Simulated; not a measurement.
Subject: the energy of one form of HC over another, both molecular crystals of fulvene (C₆H₆). The value is E(A) − E(B), in meV per atom.

A: HC (P2₁2₁2₁), 48 atoms in the cell; this is a structure built by hand that this text hasn't matched to a measured one, k-point mesh 7×2×6 on the run's own vectors.
```xyz
48
Lattice="5.3808 0.0000 0.0000 0.0000 15.2366 0.0000 0.0000 0.0000 5.7757" Properties=species:S:1:pos:R:3 pbc="T T T"
C      0.5523    10.0533     0.7135
C      5.3022     9.6520     1.8347
C      0.3488     8.5786     2.7438
C      4.8079     8.4845     3.7398
C      3.7654     9.4980     3.5192
C      4.0524    10.1941     2.3871
H      0.1494    10.8506     0.0897
H      1.4873     9.5913     0.3969
H      1.2446     7.9819     2.6071
H      4.8010     7.7757     4.5635
H      2.9035     9.6444     4.1642
H      3.4861    11.0199     1.9664
C      2.1381     5.1832     3.6013
C      2.7690     5.5846     4.7226
C      2.3417     6.6579     5.6316
C      3.2634     6.7521     0.8520
C      4.3058     5.7385     0.6313
C      4.0188     5.0425     5.2749
H      2.5410     4.3860     2.9775
H      1.2031     5.6453     3.2848
H      1.4458     7.2546     5.4950
H      3.2703     7.4609     1.6757
H      5.1678     5.5922     1.2763
H      4.5851     4.2166     4.8543
C      3.2428    12.8015     5.0623
C      2.6118    13.2028     3.9410
C      3.0392    14.2762     3.0320
C      2.1175    14.3704     2.0359
C      1.0750    13.3568     2.2565
C      1.3620    12.6607     3.3887
H      2.8398    12.0043     5.6860
H      4.1777    13.2636     5.3788
H      3.9351    14.8729     3.1686
H      2.1105    15.0791     1.2122
H      0.2131    13.2104     1.6115
H      0.7957    11.8349     3.8093
C      4.8285     2.4351     2.1744
C      0.0786     2.0337     1.0532
C      5.0321     0.9604     0.1441
C      0.5730     0.8662     4.9238
C      1.6154     1.8798     5.1444
C      1.3284     2.5758     0.5008
H      5.2314     3.2323     2.7982
H      3.8935     1.9730     2.4909
H      4.1362     0.3637     0.2808
H      0.5799     0.1574     4.1001
H      2.4773     2.0261     4.4994
H      1.8947     3.4017     0.9215
```

B: HC (P2₁/c), 48 atoms in the cell; this is a structure built by hand that this text hasn't matched to a measured one, k-point mesh 3×6×5 on the run's own vectors.
```yaml
crystal:
  lattice:
    - [11.65491, 0.00000, 0.05576]
    - [0.00000, 5.37574, 0.00000]
    - [-0.37196, 0.00000, 7.74881]
  atoms:
    - { symbol: C, position: [0.89546, 0.35944, 0.83763] }
    - { symbol: C, position: [0.79444, 0.44113, 0.76789] }
    - { symbol: C, position: [0.77462, 0.66488, 0.66161] }
    - { symbol: C, position: [0.66045, 0.67801, 0.61942] }
    - { symbol: C, position: [0.60241, 0.46345, 0.69604] }
    - { symbol: C, position: [0.68166, 0.32240, 0.78445] }
    - { symbol: H, position: [0.90001, 0.19142, 0.91640] }
    - { symbol: H, position: [0.97516, 0.46032, 0.81880] }
    - { symbol: H, position: [0.84036, 0.79583, 0.62585] }
    - { symbol: H, position: [0.61814, 0.82310, 0.54235] }
    - { symbol: H, position: [0.51073, 0.42664, 0.68247] }
    - { symbol: H, position: [0.66868, 0.15147, 0.85548] }
    - { symbol: C, position: [0.10454, 0.64056, 0.16237] }
    - { symbol: C, position: [0.20556, 0.55887, 0.23211] }
    - { symbol: C, position: [0.22538, 0.33512, 0.33839] }
    - { symbol: C, position: [0.33955, 0.32199, 0.38058] }
    - { symbol: C, position: [0.39759, 0.53655, 0.30396] }
    - { symbol: C, position: [0.31834, 0.67760, 0.21555] }
    - { symbol: H, position: [0.09999, 0.80858, 0.08360] }
    - { symbol: H, position: [0.02484, 0.53968, 0.18120] }
    - { symbol: H, position: [0.15964, 0.20417, 0.37415] }
    - { symbol: H, position: [0.38186, 0.17690, 0.45765] }
    - { symbol: H, position: [0.48927, 0.57336, 0.31753] }
    - { symbol: H, position: [0.33132, 0.84853, 0.14452] }
    - { symbol: C, position: [0.10454, 0.85944, 0.66237] }
    - { symbol: C, position: [0.20556, 0.94113, 0.73211] }
    - { symbol: C, position: [0.22538, 0.16488, 0.83839] }
    - { symbol: C, position: [0.33955, 0.17801, 0.88058] }
    - { symbol: C, position: [0.39759, 0.96345, 0.80396] }
    - { symbol: C, position: [0.31834, 0.82240, 0.71555] }
    - { symbol: H, position: [0.09999, 0.69142, 0.58360] }
    - { symbol: H, position: [0.02484, 0.96032, 0.68120] }
    - { symbol: H, position: [0.15964, 0.29583, 0.87415] }
    - { symbol: H, position: [0.38186, 0.32310, 0.95765] }
    - { symbol: H, position: [0.48927, 0.92664, 0.81753] }
    - { symbol: H, position: [0.33132, 0.65147, 0.64452] }
    - { symbol: C, position: [0.89546, 0.14056, 0.33763] }
    - { symbol: C, position: [0.79444, 0.05887, 0.26789] }
    - { symbol: C, position: [0.77462, 0.83512, 0.16161] }
    - { symbol: C, position: [0.66045, 0.82199, 0.11942] }
    - { symbol: C, position: [0.60241, 0.03655, 0.19604] }
    - { symbol: C, position: [0.68166, 0.17760, 0.28445] }
    - { symbol: H, position: [0.90001, 0.30858, 0.41640] }
    - { symbol: H, position: [0.97516, 0.03968, 0.31880] }
    - { symbol: H, position: [0.84036, 0.70417, 0.12585] }
    - { symbol: H, position: [0.61814, 0.67690, 0.04235] }
    - { symbol: H, position: [0.51073, 0.07336, 0.18247] }
    - { symbol: H, position: [0.66868, 0.34853, 0.35548] }
```

Computed with an electronic-structure code (plane waves, PAW), the program's default PAW set, cutoff 420 eV, 500 eV for r2SCAN. The structures are at rest with PBE+D3(BJ); other levels are single points on them. HSE06 runs on coarser k-point meshes, mended by the PBE difference between the two meshes. Neutral cells; Fermi-Dirac smearing of at most 0.05 eV in the solids, energies taken to zero width. The lattices are those relaxed with PBE+D3(BJ), so at other levels the solids can be strained, which adds to the spread. Larger cells are relaxed from a start prepared with the learned potential CHGNet, on a coarser mesh till forces fall under 0.03 eV/Å, which some starts already meet. A dispersion term (D3(BJ), or D4 for r2SCAN) was computed beside these levels and is taken off wherever the name lacks it. Nuclei at rest; no vibrational terms. Cells are local rest points, mostly with their start's symmetry.

Q: Estimate the value that PBE returns for this input.

A: 1 meV/atom for A less B, too close to call.

Q: What do the other levels give, and how wide is the spread?

A: 
```tsv
Method	value (meV/atom)	less PBE
PBE+D3(BJ)	-1	-2
r2SCAN+D4	-2	-3
HSE06	1	0
```

The levels span only 3 meV/atom, but the sign differs: A is lower at both levels that include dispersion, and B is slightly lower at PBE and HSE06, which lack it. For PBE the dispersion term turns the sign, while r2SCAN puts A lower even without its D4 term. Dispersion largely holds such molecular crystals together, so plain PBE and HSE06 are poor guides to their packing.

The program is a code for electronic structure.
